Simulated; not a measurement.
The slab is Si(111) 1x1 surface, 6 top atoms, 3 bilayers, bottom bilayer H-capped and fixed, every top atom capped by Cl; cell 11.5 x 6.6 Å; about 7 Å thick over the host's atoms, 18 atoms held. Method: PBE-D3(BJ) (plane waves to 420 eV, PAW). k mesh 1 x 2 x 1. Some slab states were started with spin and the others were run without it. A thicker slab, a larger cell or a denser mesh can move such energies by a tenth of an eV or more. Energies are static: no zero-point or thermal part. Each state was relaxed from one prepared geometry.

One SiH3 a cell is brought to Si(111):Cl. Relaxed result near the molecule:

```
atom    x (Å)   y (Å)   z (Å)
------  -----  ------  ------
Si(a0)  5.692   1.114  14.767
H(a1)   5.645  -0.317  14.339
H(a2)   4.479   1.859  14.313
H(a3)   6.947   1.780  14.304
```

### Question
What is the adsorption energy against the free SiH3 and the slab before, and how much of it is dispersion?

### Answer
-0.19 eV (negative: bound); the D3 term gives -0.18 eV of it, the free SiH3 being spin-polarised. Its closest contacts to the rest of the cell: H(a3)...Cl(46) 3.31 Å, H(a1)...Cl(30) 3.32 Å, H(a2)...Cl(30) 3.35 Å.
